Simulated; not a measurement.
Worked example: self-consistent single point of Fe (Im-3m, 1 atom in the cell) in the unnamed code.

Level of theory: PBE (plane waves, PAW; the unnamed code).

```xyz
1
Lattice="-1.4307 1.4307 1.4307 1.4307 -1.4307 1.4307 1.4307 1.4307 -1.4307" Properties=species:S:1:pos:R:3 pbc="T T T"
Fe     0.0000     0.0000     0.0000
```
Moments meant for the start (each program seeds them in its own way; μB, in the order of the atoms Fe): 2.5.

Reference input (self-consistent single point, DFT, PBE, plane waves, default PAW files): basis.ecutwfc = 420 eV; kpoints.mp_grid.grid = 16 16 16; hamiltonian.xc = pbe; hamiltonian.pseudopotentials = {kind: paw} (the program's default PAW files); magnetization.spin_polarized = true; scf.occupations.method = gaussian; scf.occupations.width = 0.1 eV. This run's input differs from it in these lines:

Unnamed-code input:
```diff
@@ -11,3 +11,3 @@
 kpoints:
-  mp_grid: { grid: [16, 16, 16] }
+  mp_grid: { grid: [26, 26, 26] }
 hamiltonian:
@@ -18,3 +18,3 @@
 scf:
-  occupations: { method: gaussian, width: 0.1 }
+  occupations: { method: gaussian, width: 0.2 }
 output:
```

Log, with long lists cut:

```
SCF iter   1: F=—  HF=-4480.556938 eV  |F-HF|=—  |Δ(HF+E_count)|=         —  Δρ=7.87e-2 (↑7.87e-2 ↓7.13e-2)  dr2=1.54e0  dr2_m=7.84e-2  M=2.119 μB ∫|m|=2.153 μB  β_m=0.30  ethr=3.10e-3  ⟨swp⟩=4.5  Hψ=66079  notcnv=0
Mixer restart at iter 1: flushing history
all-band conjugate gradients solve this SCF's bands
preconditioner: auto → none
   [... lines left out ...]
SCF iter   8: F=—  HF=-4480.488099 eV  |F-HF|=—  |Δ(HF+E_count)|=   3.14e-7  Δρ=2.31e-5 (↑9.30e-6 ↓2.31e-5)  dr2=8.72e-8  dr2_m=5.99e-9  M=2.211 μB ∫|m|=2.336 μB  β_m=0.97  ethr=2.43e-9  ⟨swp⟩=2.2  Hψ=19433  notcnv=0  defer=1142
SCF iter   9: F=-4480.488099 eV  HF=-4480.488099 eV  |F-HF|=1.85e-8  |Δ(HF+E_count)|=   3.37e-9  Δρ=1.09e-5 (↑6.36e-6 ↓1.09e-5)  dr2=2.39e-8  dr2_m=6.83e-10  M=2.211 μB ∫|m|=2.336 μB  ethr=5.45e-10  ⟨swp⟩=5.2  Hψ=53789  notcnv=0
SCF 1 converged in 9 iterations: F = -4480.488099 eV  dr2 = 2.39e-8
Magnetization: 2.2108 μB (9.1054 up, 6.8946 down)
Absolute magnetization: 2.3359 μB (∫|ρ↑−ρ↓|, with the PAW one-centre terms)
Spin contamination: 0.0401 ħ² per cell (⟨S²⟩ above its minimum at these occupations)
Per-site moments (μB) at R_I (Å): [(2.2635130125937413, 1.0221900274305864)]
Free energy (F): -4480.488099 eV
Internal energy: -4480.468496 eV  (E = F + TS)
E sigma→0 (E₀):  -4480.478298 eV
Entropy (-TS):   -0.019603 eV (-19.603 meV/atom)
Fermi energy:    17.843587 eV
--- Forces (eV/Å), atoms counted from 1 ---
  atom   1  Fe    -0.00000000    -0.00000000     0.00000000
--- Stress (GPa, compression-positive) ---
       -5.639058      -0.000000      -0.000000
       -0.000000      -5.639058       0.000000
       -0.000000       0.000000      -5.639058
  P = ⅓ Tr σ = -5.6391 GPa (-56.391 kbar)
  The stress holds the Pulay correction. Without it, at fixed plane waves, as pw.x and ABINIT print it: P = -5.7312 GPa
```

The run converged in 9 iterations. Against the reference run the free energy falls by 8.6 meV/atom, the pressure goes from -5.01 to -5.64 GPa and the size of the net moment goes from 2.25 to 2.21 μB/atom.

The starting cell has typed, rounded lattice constants, without a prior relaxation at this level. Its lattice was rescaled by up to half a per cent. With one magnetic atom in the cell only a parallel order is possible. With a pressure of about -6 GPa the cell is away from its equilibrium volume at this level. The unnamed code's pressure includes its estimate of the finite-basis (Pulay) stress.
